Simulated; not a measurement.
## Worked example: self-consistent single point of Ca3Mg (I4/mmm, 4 atoms in the cell) in the unnamed code

Method of the run: LDA (PW92), PAW files made with PBE (plane waves; the unnamed code).

Input:

Unnamed-code input:
```yaml
# Ca3Mg
crystal:
  lattice:
    - [-2.699497, 2.699497, 5.411824]
    - [2.699497, -2.699497, 5.411824]
    - [2.699497, 2.699497, -5.411824]
  atoms:
    - { symbol: Ca, position: [0.500000, 0.500000, 0.000000] }
    - { symbol: Ca, position: [0.250000, 0.750000, 0.500000] }
    - { symbol: Ca, position: [0.750000, 0.250000, 0.500000] }
    - { symbol: Mg, position: [0.000000, 0.000000, 0.000000] }
basis:
  ecutwfc: 420.0
kpoints:
  mp_grid:
    grid: [7, 7, 7]
hamiltonian:
  xc: lda
  pseudopotentials:
    paw: { folder: ./paw }
    kind: paw
scf:
  occupations:
    method: fermi_dirac
    width: 0.05
output:
  forces: true
  eigenvalues: true
  stress: true
```

Log, with long lists cut:

```
WARN dft: RAYON_NUM_THREADS=1 ignored (pool sized by the plan → 1); use --threads N
Pseudopotentials: kind: paw
Pseudopotential: Ca, paw, valence charge 10
Pseudopotential: Mg, paw, valence charge 10
Crystal: 4 atoms, lattice volume = 157.750 Å³
Basis set: ecut = 420 eV, 3067 PW (Γ)
Bands: 24, of which v1, the nominal top of the filled ones, is band 20 counted from 1 (19 counted from 0)
Symmetry: 16 space group operations
Space group: I4/mmm (ITA 139), of the structure as read, at distance tolerance 5.4e-5 Å
k-points: 40 of 343
PAW frozen core: Ca, regenerated for the run's functional, and the local potential with it
PAW frozen core: Mg, regenerated for the run's functional, and the local potential with it
Initial density: superposition of atomic densities (chi_scale 0.1, normalization cell, long waves kept (reshape's long-wave potential 0.00 eV rms))
Initial wavefunctions: pseudopotential atomic-orbital guess
Eigensolver: davidson
Functional: x = slater, c = lda
SCF iter   1: F=—  HF=-7219.553329 eV  |F-HF|=—  |Δ(HF+E_count)|=         —  Δρ=1.44e-2  dr2=9.41e-1  ethr=3.10e-3  ⟨swp⟩=8.7  Hψ=5139  notcnv=0
all-band conjugate gradients solve this SCF's bands
preconditioner: auto → Kerker (q_TF=auto, 2.171 Å⁻¹)
SCF iter   2: F=—  HF=-7219.336931 eV  |F-HF|=—  |Δ(HF+E_count)|=   2.16e-1  Δρ=8.32e-3  dr2=3.91e-1  ethr=2.35e-3  ⟨swp⟩=2.2  Hψ=1418  notcnv=0
SCF iter   3: F=—  HF=-7219.219840 eV  |F-HF|=—  |Δ(HF+E_count)|=   1.17e-1  Δρ=1.79e-3  dr2=1.02e-2  ethr=9.78e-4  ⟨swp⟩=3.0  Hψ=1386  notcnv=0
SCF iter   4: F=—  HF=-7219.216089 eV  |F-HF|=—  |Δ(HF+E_count)|=   3.75e-3  Δρ=6.63e-4  dr2=1.28e-3  ethr=2.56e-5  ⟨swp⟩=2.0  Hψ=1859  notcnv=0
SCF iter   5: F=—  HF=-7219.215793 eV  |F-HF|=—  |Δ(HF+E_count)|=   2.97e-4  Δρ=1.93e-4  dr2=1.27e-4  ethr=3.20e-6  ⟨swp⟩=1.6  Hψ=1009  notcnv=0
SCF iter   6: F=—  HF=-7219.215764 eV  |F-HF|=—  |Δ(HF+E_count)|=   2.88e-5  Δρ=3.61e-5  dr2=2.98e-6  ethr=3.17e-7  ⟨swp⟩=2.2  Hψ=1740  notcnv=0
SCF iter   7: F=—  HF=-7219.215804 eV  |F-HF|=—  |Δ(HF+E_count)|=   4.01e-5  Δρ=8.98e-6  dr2=2.11e-7  ethr=7.46e-9  ⟨swp⟩=2.0  Hψ=1150  notcnv=0
SCF iter   8: F=-7219.215804 eV  HF=-7219.215804 eV  |F-HF|=4.95e-9  |Δ(HF+E_count)|=   2.73e-8  Δρ=2.34e-6  dr2=1.22e-8  ethr=2.50e-10  ⟨swp⟩=6.8  Hψ=4312  notcnv=0
SCF 1 converged in 8 iterations: F = -7219.215804 eV  dr2 = 1.22e-8
SCF converged after 8 iterations
Free energy (F): -7219.215804 eV
Harris-Foulkes:  -7219.215804 eV  (|F-HF|=4.95e-9)
Internal energy: -7219.177549 eV  (E = F + TS)
E sigma→0 (E₀):  -7219.196676 eV
Entropy (-TS):   -0.038255 eV (-9.564 meV/atom)
Fermi energy:    4.414576 eV
--- Per-component energies (eV) ---
  E_band       = -906.156594
  E_kinetic    = 820.756321
  E_local      = -4414.901553  (includes V_loc(G=0)·N_el)
  E_nonlocal   = 477.102133
  E_hartree    = 1487.984747
  E_xc         = -397.692142
  E_vxc        = -498.470568  (∫ρ·V_xc dr)
  E_paw        = -2749.706112  (= ΣΔE_a)
  E_vpaw       = -266.611174  (= ΣTr[D̂ρ^β])
  E_aug_tail   = -0.000143  (compensation charges beyond the density's cutoff)
  E_ewald      = -2443.720777
  E_core_change = 0.999978  (= ΣΔE_core)
  E_smearing   = -0.038255  (= −TS)
  E_closure    = -0.000000  (closes the sum)
  Σ components = -7219.215804   (vs F -7219.215804, Δ=0.00e0)
--- Forces (eV/Å), atoms counted from 1 ---
  atom   1  Ca     0.00000000    -0.00000000     0.00000000
   [... zero for the other atoms too ...]
  max |Σ_I F_I| component: 9.87e-29 eV/Å
--- Stress (GPa, compression-positive) ---
       -2.837110      -0.000000       0.000000
       -0.000000      -2.837110       0.000000
        0.000000      -0.000000      -2.833181
  P = ⅓ Tr σ = -2.8358 GPa (-28.358 kbar)
  The stress holds the Pulay correction. Without it, at fixed plane waves, as pw.x and ABINIT print it: P = -2.8394 GPa
--- Band table (eV; the first three rows and the last of 40) ---
  k-point 0: bands = ["-71.0472", "-38.4748", "-38.4748", "-38.4701", "-37.2852", "-37.2464", "-37.2356", "-18.5648", "-18.5130", "-18.5130", "-18.5097", "-18.5097", "-18.4594", "-18.4366", "-18.4217", "-18.4217", "0.0134", "3.9720", "4.3789", [...]
  k-point 1: bands = ["-71.0472", "-38.4748", "-38.4748", "-38.4701", "-37.2847", "-37.2457", "-37.2369", "-18.5659", "-18.5171", "-18.5102", "-18.5100", "-18.4957", "-18.4536", "-18.4398", "-18.4387", "-18.4206", "0.2434", "3.9718", "4.3038", [...]
  k-point 2: bands = ["-71.0472", "-38.4748", "-38.4748", "-38.4701", "-37.2837", "-37.2439", "-37.2396", "-18.5703", "-18.5305", "-18.5122", "-18.4985", "-18.4793", "-18.4564", "-18.4463", "-18.4428", "-18.4191", "0.9003", "3.3080", "4.2025", [...]
  k-point 39: bands = ["-71.0472", "-38.4748", "-38.4748", "-38.4701", "-37.2829", "-37.2480", "-37.2363", "-18.5418", "-18.5418", "-18.5275", "-18.4863", "-18.4702", "-18.4630", "-18.4586", "-18.4323", "-18.4299", "1.2421", "1.7266", "3.5381", [...]
```

The run converged in 8 iterations.

The starting cell comes from a database of computed structures (which also holds hypothetical and non-ambient phases and stackings), without a prior relaxation at this level. Its lattice was rescaled by a random factor within 2.5 % of one. The unnamed code's pressure includes its estimate of the finite-basis (Pulay) stress.
